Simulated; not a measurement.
A relaxed cell of amorphous Si26O46 (2.32 g/cm³) is scaled in volume and its atoms relax again. The numbers are results of PBE, scalar-relativistic without spin-orbit coupling (plane waves to 420 eV, PAW), not measurements. Sampling: the zone centre alone; Fermi-Dirac width 0.01 eV; collinear spin, started from moments on atoms (at the end a net moment of 0.0 μB, with unpaired spins of both signs, a broken-symmetry state; no other order was tried).

Preparation: random packing, a CHGNet melt and quench, and a DFT relaxation. O atoms were pushed apart under 1.9 Å during the dynamics, to hinder bonds among them. The hot cell started wider than the set density and was brought back towards it in steps. It is the lowest in DFT energy of 2 quenches. It is a model cell: composition and starting density were chosen by hand, and all elements were melted together. No dispersion term was used. Its density ended at the set value, 2.32 g/cm³. The quench (nominally 590 K/ps over its main leg) was far faster than any real one, so the model tends to hold more defects than a real film. A cell of this size samples the disorder only roughly. The volume was held where the preparation left it, at a PBE pressure of -0.1 GPa. Stress components on the final sampling reach 1.5 GPa.

Bonds are counted up to Si-Si 2.60 Å, Si-O 1.90 Å, O-O 1.58 Å. Two cations that share two anions don't count as bonded, nor two that share one unless they lie closer than Si-Si 2.38 Å.

Unscaled, the mean coordination (for Si, bonds to Si count as well as those to O) is Si 3.85, O 2.00.

### Question
The volume is changed by -6 % and, separately, by -3 %. Give density, energy change from the unscaled cell, pressure and coordination after each scaling.

### Answer

| volume change | density (g/cm3) | energy change (meV/atom) | pressure (GPa) | coordination Si | coordination O |
|---|---|---|---|---|---|
| -6 % | 2.46 | +7 | 2.9 | 3.85 | 2.00 |
| -3 % | 2.39 | +1 | 1.3 | 3.85 | 2.00 |
